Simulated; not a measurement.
Given:

```
CELL_PARAMETERS angstrom
      3.96644     0.00000     0.09876
      0.00000     3.96644     0.00000
      0.09876     0.00000     3.96644
ATOMIC_POSITIONS crystal
  Pb 0.00000 0.00000 0.00000
  Ti 0.50000 0.50000 0.50000
  O  0.00000 0.50000 0.50000
  O  0.50000 0.50000 0.00000
  O  0.50000 0.00000 0.50000
```

No spin polarisation.

A single point on PbTiO3 with a change (tensor shear ε_xz = +2.49 %), its geometry relaxed with PBE.

The values are results of Kohn–Sham DFT with the r2SCAN functional, run with PAW and 500 eV plane waves, spin-orbit coupling left out, not measurements. Γ-centred 8×8×8 mesh, Fermi–Dirac width 0.05 eV.

**Question.** Estimate the band gap.

**Answer.** 1.85 eV.

**Question.** What is the computed gap character?

**Answer.** Indirect, S → Z.

Single points use the geometry relaxed with PBE. Spin-orbit coupling, missing from the scalar runs, can matter with Pb. The cells carry an imposed strain or load. Stability against distortions was not tested. The final runs are not spin-polarised. The cell was made from PbTiO3 in the cubic perovskite structure (space group Pm-3m, No. 221) by this change: tensor shear ε_xz = +2.49 %. Many cubic perovskites are stable only at high temperature; tilts and polar distortions were not tested. This is not the structure that PbTiO3 has at room temperature and ambient pressure.
